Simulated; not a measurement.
A 16-atom cell of (In,B)As started in the zinc blende structure, site fractions In 0.750, B 0.250, short-range order -0.11 among the nearest mixed sites (0 is random, a negative value favours unlike neighbours), space group Amm2 at the end, an ordered arrangement that its symmetry holds. The mixed sublattice has 8 sites.

The mixing enthalpy is taken against the end members in the zinc blende type, relaxed in the same cell and mesh.

Method: PBE (plane waves to 420 eV, PAW). Scalar-relativistic, without spin–orbit coupling; PBE gaps are too small against experiment. Its k-point mesh 4×4×4, Fermi–Dirac width 0.01 eV.

```tsv
cell	energy at zero smearing (eV)
InAs	-83635.726
AsB	-40096.822
In3As4B	-72747.217
```

### Question
Work out the mixing enthalpy per mixed site and the interaction parameter Ω of a regular solution.

### Answer
With x = 2/8 of the second end member, ΔH = [-72747.217 − 6/8 × (-83635.726) − 2/8 × (-40096.822)] / 8 = 472.9 meV against the separate end members. Ω = ΔH / x(1 − x) = 2522 meV.
